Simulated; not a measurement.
Starting geometry of a relaxation of a model of amorphous Al28O42Ta, as a machine-learned potential (CHGNet) left it. It is a model cell: composition and starting density were chosen by hand, and all elements were melted together. Formal charges leave 5 electrons over.

```xyz
71
Lattice="9.1954 0.0000 0.0000 0.0000 9.1954 0.0000 0.0000 0.0000 9.1954" Properties=species:S:1:pos:R:3 pbc="T T T"
Al     2.5524     4.6314     0.4153
Al     3.8864     0.8939     4.8386
Al     0.2467     2.6266     8.8540
Al     7.8231     1.5690     6.1883
Al     5.7302     8.8252     7.0067
Al     8.1762     1.1015     1.9061
Al     3.3716     1.6216     8.2812
Al     4.1004     2.6419     2.3164
Al     1.6048     0.5828     1.1077
Al     2.8848     3.2559     5.4646
Al     1.5741     7.2275     2.9713
Al     6.5987     6.3395     4.9501
Al     0.8495     1.4401     4.1914
Al     0.6155     6.0922     7.6353
Al     8.9379     4.8882     1.7699
Al     7.5747     4.1169     6.8448
Al     3.4364     7.3013     8.0776
Al     2.5443     6.1168     5.3668
Al     6.8429     3.3874     3.7870
Al     4.1981     8.7398     1.7102
Al     1.2038     8.4763     5.8190
Al     6.3346     0.1771     3.7372
Al     4.5348     4.4310     7.5349
Al     6.5904     3.5654     0.6768
Al     8.3535     8.6364     8.4153
Al     0.2363     4.6391     4.7670
Al     4.4627     5.6808     2.7787
Al     6.5549     6.2435     8.1308
O      8.4976     4.0883     3.2915
O      0.2812     7.8180     7.3074
O      1.2442     5.1546     6.2454
O      7.5344     1.6012     3.6095
O      7.0804     7.6035     9.0652
O      3.4145     1.8529     6.4639
O      0.9608     7.1114     4.6491
O      3.5641     1.3498     1.0904
O      0.8857     4.0213     0.6412
O      2.7845     7.5370     6.4279
O      3.7696     2.5788     4.0571
O      1.2211     3.0717     4.8246
O      5.7821     5.1071     3.8882
O      3.7468     4.7287     5.9704
O      3.4152     3.4848     8.5170
O      6.7487     9.1867     1.9254
O      7.9263     5.2990     5.4897
O      0.1975     6.5695     2.0477
O      4.9639     7.1009     1.8088
O      9.1414     0.6050     5.5067
O      3.5700     4.3474     1.8601
O      5.5665     0.4337     5.4499
O      6.8393     2.9807     5.6001
O      6.2369     7.1421     6.5463
O      7.2614     5.1382     1.1544
O      8.7204     2.7779     7.2596
O      3.0623     6.3295     3.6500
O      7.9732     2.4538     0.6908
O      4.7288     6.0352     8.3066
O      7.0176     7.7095     3.9598
O      2.1988     0.2922     4.6046
O      5.8307     3.0126     2.1933
O      9.1071     0.0435     0.6623
O      0.7725     1.4785     2.4345
O      2.1152     6.1334     8.6940
O      4.2921     8.9618     8.1457
O      4.5864     0.2958     3.2539
O      8.1951     5.4320     7.9574
O      7.2242     0.4912     7.4963
O      6.1689     3.9020     8.1137
O      2.4120     8.3107     1.7809
O      1.6079     1.4663     8.6823
Ta     7.1869     7.1698     1.9095
```

Computed with PBE, scalar-relativistic without spin-orbit coupling (plane waves to 420 eV, PAW). Sampling: the zone centre alone; Fermi-Dirac width 0.02 eV; collinear spin, started from a total moment of 1 μB (at the end a net moment of 1.0 μB). The cell is held.

Bonds are counted up to Al-Al 2.66 Å, Al-O 2.38 Å, Al-Ta 2.89 Å, O-O 1.58 Å, O-Ta 2.60 Å, Ta-Ta 3.12 Å. Two cations that share two anions don't count as bonded, nor two that share one unless they lie closer than Al-Al 2.59 Å, Al-Ta 2.81 Å, Ta-Ta 3.04 Å.

Question: What does the relaxation do?

Answer: The energy falls by 36 meV/atom in 33 steps, and the largest force component goes from 1.15 to 0.018 eV/Å. The run converged. Stress components of up to 3.7 GPa stay. Mean coordination at one set of cut-offs (metal atoms count anions alone where O, N, F or Cl are present): Al 4.36 to 4.50, O 3.05 to 3.14, Ta 6.00 to 6.00.

Question: Which 6 atoms move most, and how (Å, apart from the cell's own change and a common shift)?

Answer: 
```tsv
atom	dx	dy	dz
Al20	-0.47	-0.44	0.79
O36	-0.17	-0.34	0.67
Al15	-0.42	-0.34	-0.36
Al24	-0.47	-0.36	-0.23
Al11	-0.37	-0.48	-0.10
O46	-0.54	-0.16	-0.22
```
